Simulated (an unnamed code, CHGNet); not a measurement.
## L1₂ (Cu3Au-type) Al3Sc, enthalpy of formation

Reference value: -0.451 ± 0.02 eV/atom (measured, 298 K, copied from a table, unchecked, no zero-point or thermal correction; as tabulated in Wang et al. (2021), doi:10.1038/s41598-021-94550-5).

```csv
level (code),value (eV/atom),difference (eV/atom)
CHGNet 0.3.0,-0.468,-0.017
LDA (unnamed code),-0.498,-0.047
PBE (unnamed code),-0.454,-0.003
PBEsol (unnamed code),-0.473,-0.022
PBE-D4 (unnamed code),-0.468,-0.017
rVV10 (unnamed code),-0.451,0.000
r²SCAN (unnamed code),-0.491,-0.040
HSE06 (unnamed code),-0.494,-0.043
r²SCAN0 (unnamed code),-0.536,-0.085
```

Any of these levels can be the nearest once the reference is moved by up to 0.100 eV/atom (a margin picked here for doubts on the reference and the settings, and for temperature and zero-point motion) and values within 0.010 eV/atom count as equal. Within the reference's own bar: CHGNet 0.3.0, PBE, PBE-D4, rVV10.

The measured value isn't corrected to a static lattice, so vibrations enter the comparison.  HSE06: exact exchange on metals is sensitive to the k mesh and can open a false gap. HSE06: the run warned that the count of filled bands differs between k points. Each level is taken at its own relaxed cell. The unnamed code's density-functional and Hartree–Fock values are scalar-relativistic unless marked +SOC, with PAW data made under PBE.

Machine-learned potentials (CHGNet 0.3.0) are trained on DFT data: a solid inside that data is no test of them.

Differences are worked out from the printed values.

The unnamed code is an electronic-structure program.
